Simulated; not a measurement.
System: antifluorite Li2Te. Method: Hartree–Fock (PAW).

Run with plane-wave cutoff 460 eV, 8×8×8 k mesh, Fermi–Dirac smearing 0.01 eV, scalar-relativistic PAW data made under PBE.

The cell has the measured lattice: a = b = c = 6.517 Å, α = β = γ = 90.00°.

Q: Estimate the band gap and smallest direct gap on the k points sampled that the calculation returns.

A: 
- band gap = 8.35 eV (on the SCF k mesh)
- smallest direct gap on the k points sampled = 9.64 eV

Note: cell and atoms aren't relaxed at this level (pressure 2.2 GPa).

Spin–orbit coupling is not included; with these elements it can move the gap by several tenths of an eV or more.

The computed numbers hold no vibrational or temperature effects.

The program is a first-principles code.
